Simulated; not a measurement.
**PBE against other levels and measurement: L1₀ (CuAu-type) TiAl**

Programs: an electronic-structure code.

```
property                                PBE     LDA   HSE06  reference  PBE less reference
-----------------------------------  ------  ------  ------  ---------  ------------------
equilibrium lattice constant a (Å)    2.823   2.765   2.801     2.826*             -0.11 %
lattice parameter c (Å)               4.074   4.002   4.088     4.077*             -0.07 %
bulk modulus B0 (GPa)                   113     127       –          –                   –
cohesive energy (eV/atom)              4.76    5.65       –      4.51*       +0.25 eV/atom
elastic constant C33 (GPa)              171     182     196        183              -6.6 %
elastic constant C44 (GPa)              112     125     125        109              +2.8 %
Voigt–Reuss–Hill bulk modulus (GPa)     114     127     122          –                   –
polycrystal shear modulus (GPa)        69.4    71.0    84.5          –                   –
formation enthalpy (eV/atom)         -0.406  -0.423  -0.451     -0.38*      -0.026 eV/atom
```

It does well for the elastic constant C44 (+2.8 %). In between, or not called against an uncorrected reference: lattice constant a (-0.11 %), lattice parameter c (-0.07 %), cohesive energy (+0.25 eV/atom), elastic constant C33 (-6.6 %), formation enthalpy (-0.026 eV/atom). Where no measured value is used, PBE differs from LDA by -11.0 % in the bulk modulus; from HSE06 by -6.6 % in the Voigt–Reuss–Hill bulk modulus; from HSE06 by -17.9 % in the Voigt–Reuss–Hill shear modulus.

A star marks values at room or unstated temperature without corrections; heat and zero-point motion as a rule enlarge cells and lower moduli and gaps.

Low-temperature values still hold zero-point motion unless their source removed it.

Called good within 5.0 % for the elastic constant C33, 5.0 % for the elastic constant C44.

Called well off beyond 12.5 % for the elastic constant C33, 12.5 % for the elastic constant C44, 0.142 eV/atom for the formation enthalpy (bounds picked here from the quality of each reference); against an uncorrected reference the lattice constant a is called beyond 0.5 % where a correction would as a rule widen the miss, else beyond 3 %; against an uncorrected reference the lattice parameter c is called beyond 1 % where a correction would as a rule widen the miss, else beyond 3 %.

Free atoms are spin-polarised, in the lowest state found; at levels without +SOC their spin–orbit coupling is left out.

Differences are worked out from the printed values.

The references are measured values: lattice constant a temperature unstated, lattice parameter c temperature unstated, cohesive energy temperature unstated, elastic constant C33 low temperature, elastic constant C44 low temperature, formation enthalpy temperature unstated.

Unless a row names a cell, each level is at its own relaxed cell.

Caveats: exact exchange on metals is sensitive to the k mesh and can open a false gap (HSE06); hybrids on metals are sensitive to the k mesh (HSE06). The program's density-functional and Hartree–Fock values are scalar-relativistic unless marked +SOC, with PAW data made under PBE.

References as tabulated in Zope and Mishin (2003), arXiv:cond-mat/0306298; Qi et al. (2023), arXiv:2305.11825.
